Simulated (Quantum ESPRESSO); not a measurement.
Quantum ESPRESSO 7.5 runs on several systems. Levels: (1) DFT, PBE, plane waves, PseudoDojo 0.5 standard norm-conserving PBE (local tails restored to the Coulomb form); (2) DFT, PBE, plane waves, SSSP 1.1.2 efficiency PBE. Common settings: task = scf, tprnfor = true, tstress = false, diagonalization = david (default), mixing_mode = plain (default), mixing_beta = 0.7 (default), mixing_ndim = 8 (default).

One run each, counts alone.

```tsv
no.	system	kind	level	k_points	ecutwfc	ecutrho	occupations	conv_thr	-nk	smearing	cell edges (Å)	k-points computed	bands	electrons	layout	SCF iterations
1	WS2 sheet, 2x2, atoms displaced (W4S8), 12 atoms	compound, slab or sheet	(1)	3×3×1	74 Ry	296 Ry	fixed	1.2e-08 Ry	2	not set	6.3×6.3×13.1, vacuum 10	5	52	104	8 ranks	17
2	diamond-structure Si with 2 P on Si sites, atoms displaced (Si14P2), unrelaxed at the host's lattice constant, 16 atoms	compound, bulk	(1)	3×3×3	44 Ry	176 Ry	smearing	1.6e-08 Ry	8	gaussian	7.7×7.7×7.7	14	40	66	8 ranks	11
3	bcc Fe (Fe8), 8 atoms, spin-polarised from a ferromagnetic start (nspin = 2, starting_magnetization 0.3 on Fe)	metal, bulk, spin-polarised	(2)	3×3×3	45 Ry	360 Ry	smearing	8e-09 Ry	8	mv	5.0×5.0×5.0	4	77	128	8 ranks	15
4	rock-salt MnO (type II order), antiferromagnetic, atoms displaced (Mn4O4), 8 atoms, spin-polarised from an antiferromagnetic start (nspin = 2, starting_magnetization ±0.5 on Mn)	compound, bulk, spin-polarised	(2)	3×5×5	45 Ry	360 Ry	smearing	8e-09 Ry	8	gaussian	10.9×5.4×5.4	38	50	84	8 ranks	16
5	hcp Mg, atoms displaced (Mg12), 12 atoms	metal, long cell	(2)	5×5×1	45 Ry	360 Ry	smearing	1.2e-08 Ry	8	mv	3.2×3.2×31.3	13	16	24	8 ranks	23
6	bcc W, atoms displaced, 4 atoms	metal, bulk	(2)	3×6×6	45 Ry	360 Ry	smearing	4e-09 Ry	8	mv	6.3×3.2×3.2	56	34	56	8 ranks	11
7	Al(100) slab of 11 layers, 1x1, atoms displaced (Al11), unrelaxed, 11 atoms	metal, slab or sheet	(1)	5×5×1	40 Ry	160 Ry	smearing	1.1e-08 Ry	8	mv	2.9×2.9×44.2, vacuum 24	13	21	33	8 ranks	33
```

Changes, each made alone in every run:
A. mixing_beta: 0.7 (default) → 1

Problem. For which of these systems does each change cut the SCF iterations by over a quarter (and by three or more), and for which does it raise them so?

Solution. 
- A helps for no system and costs for 1, 5; within the bar: 2, 3, 4, 6, 7.

```json
[
 {"no.": "1", "before": "17", "A (ratio)": "23 (1.4)"},
 {"no.": "2", "before": "11", "A (ratio)": "12 (1.1)"},
 {"no.": "3", "before": "15", "A (ratio)": "16 (1.1)"},
 {"no.": "4", "before": "16", "A (ratio)": "18 (1.1)"},
 {"no.": "5", "before": "23", "A (ratio)": "60 (2.6)"},
 {"no.": "6", "before": "11", "A (ratio)": "12 (1.1)"},
 {"no.": "7", "before": "33", "A (ratio)": "41 (1.2)"}
]
```

Pairs with a ratio agree in their result (bars such as 1.0 meV/atom in energy, 10 meV/Å in forces (largest component), 0.020 μB/atom in absolute magnetization).
